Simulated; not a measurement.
A self-consistent single point of BP (F-43m, 2 atoms in the cell) with the unnamed code.

Level of theory: PBE-D3BJ, PAW files (plane waves; the unnamed code).

```xyz
2
Lattice="0.0000 2.2323 2.2323 2.2323 0.0000 2.2323 2.2323 2.2323 0.0000" Properties=species:S:1:pos:R:3 pbc="T T T"
B      0.0000     0.0000     0.0000
P      1.1162     1.1162     1.1162
```

Reference input (self-consistent single point, DFT, PBE, plane waves, PAW files): basis.ecutwfc = 420 eV; kpoints.mp_grid.grid = 13 13 13; hamiltonian.xc = pbe; hamiltonian.pseudopotentials = {kind: paw} (the program's default PAW files); scf.occupations.method = fixed. This run's input differs from it in these lines:

```diff
@@ -14,2 +14,3 @@
   xc: pbe
+  dispersion: d3bj
   pseudopotentials: { paw: { folder: ./paw }, kind: paw }
```

The program printed (abridged):

```
SCF iter   1: F=—  HF=-913.902780 eV  |F-HF|=—  |Δ(HF+E_count)|=         —  Δρ=9.92e-2  dr2=2.44e0  ethr=3.10e-3  ⟨swp⟩=5.0  Hψ=4862  notcnv=0  defer=155
all-band conjugate gradients solve this SCF's bands
preconditioner: auto → none
SCF iter   2: F=—  HF=-913.133000 eV  |F-HF|=—  |Δ(HF+E_count)|=   7.70e-1  Δρ=3.14e-2  dr2=1.62e-1  ethr=3.10e-3  ⟨swp⟩=2.5  Hψ=1884  notcnv=0  defer=146
SCF iter   3: F=—  HF=-913.092899 eV  |F-HF|=—  |Δ(HF+E_count)|=   4.01e-2  Δρ=1.21e-2  dr2=2.06e-2  ethr=2.03e-3  ⟨swp⟩=3.0  Hψ=1188  notcnv=0  defer=155
SCF iter   4: F=—  HF=-913.089598 eV  |F-HF|=—  |Δ(HF+E_count)|=   3.30e-3  Δρ=1.52e-3  dr2=2.42e-4  ethr=2.58e-4  ⟨swp⟩=3.0  Hψ=1136  notcnv=0  defer=160
SCF iter   5: F=—  HF=-913.089651 eV  |F-HF|=—  |Δ(HF+E_count)|=   5.30e-5  Δρ=9.86e-5  dr2=1.19e-6  ethr=3.02e-6  ⟨swp⟩=2.9  Hψ=1148  notcnv=0  defer=160
SCF iter   6: F=—  HF=-913.089653 eV  |F-HF|=—  |Δ(HF+E_count)|=   1.88e-6  Δρ=1.27e-5  dr2=2.06e-8  ethr=1.25e-9  ⟨swp⟩=8.1  Hψ=4631  notcnv=0
SCF iter   7: F=-913.089653 eV  HF=-913.089653 eV  |F-HF|=2.94e-11  |Δ(HF+E_count)|=   2.27e-8  Δρ=7.41e-7  dr2=1.44e-10  ethr=2.57e-10  ⟨swp⟩=2.1  Hψ=2354  notcnv=0
SCF 1 converged in 7 iterations: F = -913.089653 eV  dr2 = 1.44e-10
Free energy (F): -913.089653 eV
Internal energy: -913.089653 eV  (E = F + TS)
E sigma→0 (E₀):  -913.089653 eV
Fermi energy:    9.922026 eV
--- Forces (eV/Å), atoms counted from 1 ---
  atom   1  B      0.00000000     0.00000000    -0.00000000
  atom   2  P     -0.00000000     0.00000000    -0.00000000
--- Stress (GPa, compression-positive) ---
        5.136674       0.000000      -0.000000
        0.000000       5.136674       0.000000
        0.000000       0.000000       5.136674
  P = ⅓ Tr σ = 5.1367 GPa (51.367 kbar)
  The stress holds the Pulay correction. Without it, at fixed plane waves, as pw.x and ABINIT print it: P = 5.0576 GPa
```

The run converged in 7 iterations. Against the reference run the pressure goes from 10.03 to 5.14 GPa and the gap on the mesh stays at 1.195 eV.

The starting cell comes from a database of computed structures (which also holds hypothetical and non-ambient phases and stackings), without a prior relaxation at this level. Its lattice was rescaled by a random factor within 2.5 % of one. With a pressure of about 5 GPa the cell is away from its equilibrium volume at this level. The unnamed code's pressure includes its estimate of the finite-basis (Pulay) stress.

Keys are those of the unnamed code.
